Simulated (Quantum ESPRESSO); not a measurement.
## Quantum ESPRESSO run on YIr₂Si₂ (I4/mmm, 5 atoms in the cell): self-consistent single point

Method: LDA (PZ), GBRV 1.5 ultrasoft (LDA) pseudopotentials (plane waves; Quantum ESPRESSO).

Input as run:

```fortran
&CONTROL
  calculation = 'scf',
  prefix = 'Y(SiIr)2',
  outdir = './tmp/',
  pseudo_dir = './',
  tprnfor = .true.,
  tstress = .true.,
/
&SYSTEM
  ibrav = 7,
  celldm(1) = 7.653390805,
  celldm(3) = 2.44567901235,
  nat = 5,
  ntyp = 3,
  ecutwfc = 40,
  ecutrho = 320,
  occupations = 'smearing',
  smearing = 'methfessel-paxton',
  degauss = 0.0147,
/
&ELECTRONS
  conv_thr = 1.0d-10,
  mixing_beta = 0.3,
/
ATOMIC_SPECIES
Y     88.9058  y_lda_v1.4.uspp.F.UPF
Ir   192.2170  ir_lda_v1.2.uspp.F.UPF
Si    28.0850  si_lda_v1.uspp.F.UPF
ATOMIC_POSITIONS {crystal}
Y     0.000000000    0.000000000    0.000000000
Ir   -0.500000000    0.250000000    0.750000000
Ir   -0.500000000    0.750000000    0.250000000
Si    0.000000000    0.375000000    0.375000000
Si    0.000000000    0.625000000    0.625000000
K_POINTS {automatic}
11 11 11  0 0 0
```

Output (repeated stretches shortened):

```
     G-vector sticks info
     --------------------
     sticks:   dense  smooth     PW     G-vecs:    dense   smooth      PW
     Sum        1973     987    315                53041    18809    3293

     bravais-lattice index     =            7
     lattice parameter (alat)  =       7.6534  a.u.
     unit-cell volume          =     548.1900 (a.u.)^3
     number of atoms/cell      =            5
     number of atomic types    =            3
     number of electrons       =        49.00
     number of Kohn-Sham states=           30
     kinetic-energy cutoff     =      40.0000  Ry
     charge density cutoff     =     320.0000  Ry
     scf convergence threshold =      1.0E-10
     mixing beta               =       0.3000
     number of iterations used =            8  plain     mixing
     Exchange-correlation= SLA  PZ   NOGX NOGC
                           (   1   1   0   0   0   0   0)

     crystal axes: (cart. coord. in units of alat)
               a(1) = (   0.500000  -0.500000   1.222840 )
               a(2) = (   0.500000   0.500000   1.222840 )
               a(3) = (  -0.500000  -0.500000   1.222840 )

     reciprocal axes: (cart. coord. in units 2 pi/alat)
               b(1) = (  1.000000 -1.000000  0.000000 )
               b(2) = (  0.000000  1.000000  0.408884 )
               b(3) = ( -1.000000  0.000000  0.408884 )

     ./y_lda_v1.4.uspp.F.UPF
     Pseudo is Ultrasoft + core correction, Zval = 11.0
     Using radial grid of  885 points,  6 beta functions with:
     Q(r) pseudized with  8 coefficients,  rinner =    1.200   1.200   1.200
                                                       1.200   1.200

     ./ir_lda_v1.2.uspp.F.UPF
     Pseudo is Ultrasoft + core correction, Zval = 15.0
     Using radial grid of  983 points,  7 beta functions with:
     Q(r) pseudized with  8 coefficients,  rinner =    1.400   1.400   1.400
                                                       1.400   1.400

     ./si_lda_v1.uspp.F.UPF
     Pseudo is Ultrasoft + core correction, Zval =  4.0
     Using radial grid of  899 points,  6 beta functions with:
     Q(r) pseudized with  8 coefficients,  rinner =    0.900   0.900   0.900
                                                       0.900   0.900

     atomic species   valence    mass     pseudopotential
     Y                11.00    88.90580     Y ( 1.00)
     Ir               15.00   192.21700     Ir( 1.00)
     Si                4.00    28.08500     Si( 1.00)

     16 Sym. Ops., with inversion, found

   Cartesian axes

     site n.     atom                  positions (alat units)
         1        Y      tau(   1) = (   0.0000000   0.0000000   0.0000000  )
         2        Ir     tau(   2) = (  -0.5000000   0.0000000   0.6114198  )
         3        Ir     tau(   3) = (   0.0000000   0.5000000   0.6114198  )
         4        Si     tau(   4) = (   0.0000000   0.0000000   0.9171296  )
         5        Si     tau(   5) = (   0.0000000   0.0000000   1.5285494  )

     number of k points=   126  Methfessel-Paxton smearing, width (Ry)=  0.0147

     Number of k-points >= 100: set verbosity='high' to print them.

     Dense  grid:    53041 G-vectors     FFT dimensions: (  64,  64,  64)

     Smooth grid:    18809 G-vectors     FFT dimensions: (  45,  45,  45)

     Initial potential from superposition of free atoms

     starting charge      47.9950, renormalised to      49.0000

     negative rho (up, down):  7.130E-01 0.000E+00

     Self-consistent Calculation

     iteration #  1     ecut=    40.00 Ry     beta= 0.30
     Davidson diagonalization with overlap
     ethr =  1.00E-02,  avg # of iterations =  2.2

     negative rho (up, down):  6.519E-01 0.000E+00

     total energy              =    -475.64517311 Ry
     estimated scf accuracy    <       2.99408288 Ry

     iteration #  2     ecut=    40.00 Ry     beta= 0.30
     Davidson diagonalization with overlap
     ethr =  6.11E-03,  avg # of iterations =  2.1

     negative rho (up, down):  6.458E-01 0.000E+00

     total energy              =    -476.22086057 Ry
     estimated scf accuracy    <       0.45994366 Ry

     iteration #  3     ecut=    40.00 Ry     beta= 0.30
     Davidson diagonalization with overlap
     ethr =  9.39E-04,  avg # of iterations =  2.0

     negative rho (up, down):  6.263E-01 0.000E+00

     total energy              =    -476.24734420 Ry
     estimated scf accuracy    <       0.06465549 Ry

   [... 9 blocks of this kind left out ...]

     iteration # 13     ecut=    40.00 Ry     beta= 0.30
     Davidson diagonalization with overlap
     ethr =  3.00E-12,  avg # of iterations =  4.5

     negative rho (up, down):  6.182E-01 0.000E+00

     total energy              =    -476.26379180 Ry
     estimated scf accuracy    <          6.2E-10 Ry

     iteration # 14     ecut=    40.00 Ry     beta= 0.30
     Davidson diagonalization with overlap
     ethr =  1.27E-12,  avg # of iterations =  2.5

     negative rho (up, down):  6.182E-01 0.000E+00

     End of self-consistent calculation

     Number of k-points >= 100: set verbosity='high' to print the bands.

     the Fermi energy is    16.1181 ev

!    total energy              =    -476.26379180 Ry
     estimated scf accuracy    <          5.5E-11 Ry
     smearing contrib. (-TS)   =      -0.00046714 Ry
     internal energy E=F+TS    =    -476.26332466 Ry

     The total energy is F=E-TS. E is the sum of the following terms:
     one-electron contribution =    -105.16883124 Ry
     hartree contribution      =      83.44703671 Ry
     xc contribution           =    -137.01668299 Ry
     ewald contribution        =    -317.52484714 Ry

     convergence has been achieved in  14 iterations

     negative rho (up, down):  6.182E-01 0.000E+00

     Forces acting on atoms (cartesian axes, Ry/au):

     atom    1 type  1   force =     0.00000000    0.00000000    0.00000000
     atom    2 type  2   force =     0.00000000    0.00000000   -0.00000000
     atom    3 type  2   force =     0.00000000    0.00000000   -0.00000000
     atom    4 type  3   force =     0.00000000    0.00000000    0.02627220
     atom    5 type  3   force =     0.00000000    0.00000000   -0.02627220

     Total force =     0.037155     Total SCF correction =     0.000007

     negative rho (up, down):  6.182E-01 0.000E+00
          total   stress  (Ry/bohr**3)                   (kbar)     P=      -37.78
  -0.00027583   0.00000000   0.00000000          -40.58        0.00        0.00
   0.00000000  -0.00027583  -0.00000000            0.00      -40.58       -0.00
   0.00000000  -0.00000000  -0.00021883            0.00       -0.00      -32.19

   JOB DONE.
```

The run converged in 14 iterations.

The starting cell comes from a database of published, mostly measured structures (it also holds non-ambient and calculated ones), without a prior relaxation at this level. Spin polarisation is off. With a pressure of about -4 GPa the cell is away from its equilibrium volume at this level.

Cost on one core of a shared machine: roughly 4 min.
